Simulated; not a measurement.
## Effect of ↑↓ start, q = (1/2, 1/2, 1/2), 2 atoms on V

Take V in the bcc (W type) structure (space group Im-3m, No. 229; a = 2.9971 Å) as the base.

One thing is altered: the moments start antiparallel in the pattern ↑↓ in a 2-atom cell (cell doubled with q = (1/2, 1/2, 1/2) in the reciprocal basis of the base), and the cell is relaxed again.

Level of theory: Kohn–Sham DFT with the PBE functional, run with PAW and 420 eV plane waves, scalar-relativistic without spin-orbit coupling. Settings: 22×22×22 k-points, 0.05 eV Fermi–Dirac smearing.

```tsv
quantity	base	changed	shift
lattice parameter a	2.997 Å	2.997 Å	0.000 Å
space group (of the atoms, moments ignored)	Im-3m (No. 229)	Im-3m (No. 229)	–
shortest interatomic distance	2.596 Å	2.595 Å	-0.0002 Å
energy relative to the base (σ→0) (to 0.01 eV)	0.00 eV/atom	0.00 eV/atom	0.00 eV/atom
band gap	zero	zero	–
```

Cost of the whole job for the changed cell (relaxation, final SCF and bands): around 29 core-seconds (rough).

Whether these cells are dynamically stable was not tested. Starting moments died away for both the ↑↓ start and the base, and the final runs are not spin-polarised. Both are thus the same non-magnetic bcc state, and the shift of 0.0002 Å in the shortest distance is relaxation noise, not an effect of magnetic order.
